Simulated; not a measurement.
# How far PBE and PBEsol part for BN, uniaxial strain ε_yy = +3.11 %

Start from BN in the zinc blende structure (space group F-43m, No. 216; a = 3.624 Å). Axes: x, y, z lie along the cube axes.

(Cell as relaxed with PBE.)

Levels (PAW, earlier PAW set): PBE (420 eV, no spin-orbit coupling); PBEsol (420 eV, spin-orbit coupling left out).

Each level relaxes its own structure.

```json
[
 {"base": "volume per atom", "PBE": "5.95 Å³", "PBEsol": "5.86 Å³"},
 {"base": "lattice parameter a", "PBE": "3.624 Å", "PBEsol": "3.605 Å"},
 {"base": "band gap", "PBE": "4.46 eV", "PBEsol": "4.29 eV"}
]
```

One thing is altered: the cell is stretched by 3.11 % along y with no lateral relaxation; the atoms relax in the strained cell.

```tsv
quantity	PBE	PBEsol
band gap	4.16 eV	3.99 eV
stress (xx, yy, zz, yz, xz, xy; compression positive)	(-4.43, -23.36, -4.43, 0.00, 0.00, 0.00) GPa	(-4.83, -23.80, -4.83, 0.00, 0.00, 0.00) GPa
smallest direct gap	8.48 eV	8.49 eV
electron mass	0.90 mₑ along k, 0.30 mₑ across (at X)	0.88 mₑ along k, 0.30 mₑ across (at X)
shift of the gap caused by the change	-0.30 eV	-0.30 eV
```

PBE's band gap lies 0.17 eV above PBEsol's; PBE's smallest direct gap lies 0.017 eV below PBEsol's; the two agree on the shift of the gap caused by the change. Neither level is exact; PBEsol is the comparison here, not a measurement.

Masses are band curvatures over ±0.01 Å⁻¹ around the edge. Along k means along the line from Γ to the band edge. Stability against distortions was not tested.
